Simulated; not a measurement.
**What uniaxial strain ε_zz = −2.50 % does to BaTe**

Start from BaTe in the rock salt structure (space group Fm-3m, No. 225; a = 7.0644 Å). Axes: x, y, z lie along the cube axes.

Now apply this change: the cell is compressed by 2.50 % along z with no lateral relaxation, atoms relaxed at fixed cell.

Level of theory: PBE/PAW, no SOC. Settings: 8×8×8 k-points, 0.05 eV Fermi–Dirac smearing.

- Volume per atom: 42.97 Å³ (base 44.07 Å³)
- Space group: I4/mmm (No. 139) (base Fm-3m (No. 225))
- Shortest interatomic distance: 344.4 pm (base 353.2 pm)
- Energy relative to the base (free energy F): +6.4 meV/atom
- Pressure (mean of the normal stresses, compression positive): 0.82 GPa (base 0.00 GPa)
- Band gap: 1.56 eV (base 1.66 eV)
- Gap character: indirect, Γ → M
- Smallest direct gap: 1.91 eV (base 2.01 eV)
- Electron mass: 1.3 mₑ along k, 0.28 mₑ across (at X) (base 1.3 mₑ along k, 0.28 mₑ across (at X))
- Hole mass: 0.16 mₑ along z, 1.3 mₑ across (at Γ)
- Valence-band top at Γ (three highest levels, from the VBM): 0.00, -0.06, -0.06 eV (base 0.00, 0.00, 0.00 eV)
- Stress (xx, yy, zz, yz, xz, xy; compression positive): (0.25, 0.25, 1.98, 0.00, 0.00, 0.00) GPa

Cost of the whole job for the changed cell (relaxation, final SCF and bands): about 10 core-seconds (a rough figure).

Spin-orbit coupling, missing from the scalar runs, can matter with Te. Effective masses come from finite differences of ±0.01 Å⁻¹. Along k means along the line from Γ to the band edge. Whether these cells are dynamically stable was not tested. Labels are those of the standard path for the cell's own space group.
